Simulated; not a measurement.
Unnamed-code run on NbN (Fm-3m, 2 atoms in the cell): self-consistent single point.

Method of the run: PBE with spin-orbit coupling, PAW files (plane waves; the unnamed code).

```yaml
crystal:
  lattice:
    - [0.00000, 2.21132, 2.21132]
    - [2.21132, 0.00000, 2.21132]
    - [2.21132, 2.21132, 0.00000]
  atoms:
    - { symbol: Nb, position: [0.50000, 0.50000, 0.50000] }
    - { symbol: N, position: [0.00000, 0.00000, 0.00000] }
```

Reference input (self-consistent single point, DFT, PBE, plane waves, PAW files): kpoints.mp_grid.grid = 17 17 17; hamiltonian.xc = pbe; hamiltonian.pseudopotentials = {kind: paw} (the program's default PAW files); scf.occupations.method = fermi_dirac; scf.occupations.width = 0.1 eV. This run's input differs from it in these lines:

Unnamed-code input:
```diff
@@ -16,3 +16,6 @@
     paw: { folder: ./paw }
-    kind: paw
+    kind: paw_fr
+magnetization:
+  noncollinear: true
+  spin_orbit: true
 scf:
```

Output, abridged:

```
SCF iter   1: F=—  HF=-4940.113798 eV  |F-HF|=—  |Δ(HF+E_count)|=         —  Δρ=1.08e-1  dr2=3.42e0  dr2_m=0.00e0 (ungated)  ethr=3.10e-3  |M|=0.00e0 ∫|m|=0.00e0 μB  |m|>n=0.0e0 m-floor=0.0e0 τ_xc=0.0e0  β_m=0.30  ⟨swp⟩=6.9  Hψ=24597  notcnv=0  defer=366
all-band conjugate gradients solve this SCF's bands
automatic band count: the SCF goes on with 34 bands, as 26 were too few: the levels above may hold too much charge
preconditioner: auto → none
   [... lines left out ...]
SCF iter   7: F=—  HF=-4939.258802 eV  |F-HF|=—  |Δ(HF+E_count)|=   8.20e-7  Δρ=2.60e-5  dr2=2.05e-7  dr2_m=0.00e0 (ungated)  ethr=2.19e-8  |M|=0.00e0 ∫|m|=0.00e0 μB  |m|>n=0.0e0 m-floor=0.0e0 τ_xc=0.0e0  β_m=0.86  ⟨swp⟩=1.9  Hψ=2844  notcnv=0  defer=1016
SCF iter   8: F=-4939.258802 eV  HF=-4939.258802 eV  |F-HF|=3.41e-9  |Δ(HF+E_count)|=   4.43e-8  Δρ=3.61e-6  dr2=3.90e-9  dr2_m=0.00e0 (ungated)  ethr=5.56e-10  |M|=0.00e0 ∫|m|=0.00e0 μB  |m|>n=0.0e0 m-floor=0.0e0 τ_xc=0.0e0  ⟨swp⟩=8.8  Hψ=12316  notcnv=0
SCF 1 converged in 8 iterations: F = -4939.258802 eV  dr2 = 3.90e-9
Magnetization: |M| = 0.0000 μB,  M = (+0.0000, +0.0000, +0.0000) μB
Absolute magnetization: 0.0000 μB (∫|m|)
  site 0: m = (+0.0000, +0.0000, +0.0000) μB, |m| = 0.0000 μB  (R = 0.91 Å)
  site 1: m = (+0.0000, +0.0000, +0.0000) μB, |m| = 0.0000 μB  (R = 0.91 Å)
Free energy (F): -4939.258802 eV
Internal energy: -4939.227562 eV  (E = F + TS)
E sigma→0 (E₀):  -4939.243182 eV
Entropy (-TS):   -0.031240 eV (-15.620 meV/atom)
Fermi energy:    20.149144 eV
--- Forces (eV/Å), atoms counted from 1 ---
  atom   1  Nb     0.00000000    -0.00000000     0.00000000
  atom   2  N     -0.00000000     0.00000000     0.00000000
--- Stress (GPa, compression-positive) ---
       -0.143645      -0.000000       0.000000
       -0.000000      -0.143645      -0.000000
       -0.000000      -0.000000      -0.143645
  P = ⅓ Tr σ = -0.1436 GPa (-1.436 kbar)
  The stress holds the Pulay correction. Without it, at fixed plane waves, as pw.x and ABINIT print it: P = -0.3904 GPa
```

The run converged in 8 iterations. Against the reference run the pressure hardly changes (-0.16 to -0.14 GPa).

The starting cell comes from a database of computed structures (which also holds hypothetical and non-ambient phases and stackings), without a prior relaxation at this level. Its lattice was rescaled by a random factor within 2.5 % of one. The unnamed code's pressure includes its estimate of the finite-basis (Pulay) stress.
